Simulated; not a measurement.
A user runs the unnamed code on a (100) slab of Pt3Ti (cut from a parent of space group no. 221; 12 atoms in the cell) and asks whether the run is sound. The aim is a self-consistent single point with DFT, PBE, plane waves, PAW files.

Input as run:

Unnamed-code input:
```yaml
crystal:
  lattice:
    - [3.920000, 0.000000, 0.000000]
    - [0.000000, 3.920000, 0.000000]
    - [0.000000, 0.000000, 23.800000]
  atoms:
    - { symbol: Ti, position: [0.020049, -0.005416, 0.377505] }
    - { symbol: Ti, position: [0.008247, -0.004230, 0.539987] }
    - { symbol: Ti, position: [0.000188, -0.006953, 0.705745] }
    - { symbol: Pt, position: [0.505771, 0.486056, 0.376726] }
    - { symbol: Pt, position: [0.007373, 0.477998, 0.293881] }
    - { symbol: Pt, position: [0.494970, 0.011576, 0.295341] }
    - { symbol: Pt, position: [0.498449, 0.497167, 0.540557] }
    - { symbol: Pt, position: [0.002226, 0.496851, 0.457611] }
    - { symbol: Pt, position: [0.500644, 0.004810, 0.456829] }
    - { symbol: Pt, position: [0.480605, 0.504227, 0.706178] }
    - { symbol: Pt, position: [-0.012904, 0.511227, 0.625566] }
    - { symbol: Pt, position: [0.494382, 0.026686, 0.624074] }
basis:
  ecutwfc: 125.0
kpoints:
  mp_grid: { grid: [5, 5, 1] }
hamiltonian:
  xc: pbe
  pseudopotentials: { paw: { folder: ./paw }, kind: paw }
scf:
  occupations: { method: cold, width: 0.1 }
output:
  forces: true
  eigenvalues: true
  stress: true
```

The program printed (abridged):

```
WARN basis.ecutwfc = 125 eV is below the records' recommended cutoff, and the density's cutoff is lower with it unless basis.ecutrho_ratio is high enough to …
WARN dft: RAYON_NUM_THREADS=1 ignored (pool sized by the plan → 1); use --threads N
Pseudopotentials: kind: paw
Pseudopotential: Ti, paw, valence charge 12
Pseudopotential: Pt, paw, valence charge 18
Crystal: 12 atoms, lattice volume = 365.720 Å³
Basis set: ecut = 125 eV, 1135 PW (Γ), exchange–correlation on 30×30×180 points (8 copies of the dense FFT grid, shifted against one another)
Bands: 119, of which v1, the nominal top of the filled ones, is band 99 counted from 1 (98 counted from 0)
Symmetry: 1 space group operations
Space group: P1 (ITA 1), of the structure as read, at distance tolerance 7.2e-5 Å
k-points: 13 of 25 (time reversal used)
Initial density: superposition of atomic densities (neutral atoms: chi_scale 0, normalization atom)
Initial wavefunctions: pseudopotential atomic-orbital guess
Eigensolver: davidson
Functional: x = pbe(κ = 0.804, μ = 0.2195149727645171), c = pbe(β = 0.06672455060314922)
SCF iter   1: F=—  HF=-119592.895074 eV  |F-HF|=—  |Δ(HF+E_count)|=         —  Δρ=4.38e-1  dr2=8.30e2  ethr=3.10e-3  ⟨swp⟩=6.5  Hψ=6064  notcnv=0  defer=21
all-band conjugate gradients solve this SCF's bands
preconditioner: auto → LDOS
SCF iter   2: F=—  HF=-119294.826592 eV  |F-HF|=—  |Δ(HF+E_count)|=    2.98e2  S|Δr|=    0.00e0  Δρ=1.77e-1  dr2=1.47e2  ethr=3.10e-3  ⟨swp⟩=5.2  Hψ=4776  notcnv=0  defer=157
   [... lines left out ...]
SCF iter  11: F=—  HF=-119236.755727 eV  |F-HF|=—  |Δ(HF+E_count)|=   2.74e-6  S|Δr|=    0.00e0  Δρ=5.85e-5  dr2=9.74e-6  ethr=1.26e-8  ⟨swp⟩=1.0  Hψ=1400  notcnv=0  defer=147
SCF iter  12: F=—  HF=-119236.755727 eV  |F-HF|=—  |Δ(HF+E_count)|=   3.67e-8  S|Δr|=    0.00e0  Δρ=7.97e-6  dr2=2.06e-7  ethr=4.92e-9  ⟨swp⟩=2.0  Hψ=2052  notcnv=0  defer=147
SCF iter  13: F=-119236.755727 eV  HF=-119236.755727 eV  |F-HF|=8.06e-8  |Δ(HF+E_count)|=   1.72e-8  S|Δr|=    0.00e0  Δρ=2.97e-6  dr2=9.24e-8  ethr=5.05e-11  ⟨swp⟩=18.1  Hψ=8859  notcnv=0
SCF 1 converged in 13 iterations: F = -119236.755727 eV  dr2 = 9.24e-8
Stability not checked (fill_not_monotonic)
Free energy (F): -119236.755727 eV
Internal energy: -119236.750166 eV  (E = F + TS)
E sigma→0 (E₀):  -119236.753873 eV
Entropy (-TS):   -0.005561 eV (-0.463 meV/atom)
Fermi energy:    9.037726 eV
--- Forces (eV/Å), atoms counted from 1 ---
  atom   1  Ti    -5.75324808    -1.98413014    -6.06606281
  atom   2  Ti    -2.67623799     1.09802071     1.47244940
  atom   3  Ti    -2.58279571     2.82936378     2.67658618
   [... lines left out ...]
  atom  12  Pt    -0.18746989    -8.28006060    -2.54647226
--- Stress (GPa, compression-positive) ---
        9.687416      -0.098119       1.503907
       -0.098118       9.189723      -0.332826
        1.503907      -0.332826      12.962472
  P = ⅓ Tr σ = 10.6132 GPa (106.132 kbar)
  The stress holds the Pulay correction. Without it, at fixed plane waves, as pw.x and ABINIT print it: P = -1056.5342 GPa
```

**Question.** Can these results be used? Check the input.

**Answer.** The run is not sound. The fault is a basis or grid far too coarse for these potentials. The error of an incomplete plane-wave basis or grid does not cancel at such settings. To fix it, restore the cutoff that the potentials need and check convergence. The run converged in 13 iterations without an error; against the sound input the free energy rises by 82.5 eV/atom and the largest force goes from 2.127 to 10.68 eV/Å.

An input that runs soundly differs in these lines (not the only fix; some lines may just follow from the change or write a value another way):
```diff
-  ecutwfc: 125.0
+  ecutwfc: 420.0
```

With that input, the run converged in 15 iterations: free energy E − TS (on the zero of these files) -120227.1390 eV; Fermi level (on the code's own zero) 8.30 eV; pressure averaged over the cell with its vacuum -0.14 GPa; largest force (vector length) 2.127 eV/Å (DFT, PBE, plane waves, PAW files).

On the sound input: the starting cell has typed, rounded lattice constants, without a prior relaxation at this level. The slab is cut from that crystal, and its faces are unrelaxed. Its atoms were displaced at random. Spin-orbit coupling is off. Spin polarisation is off. The two faces of this cut differ, and no dipole correction was used. Forces in this geometry exceed 1 eV/Å.
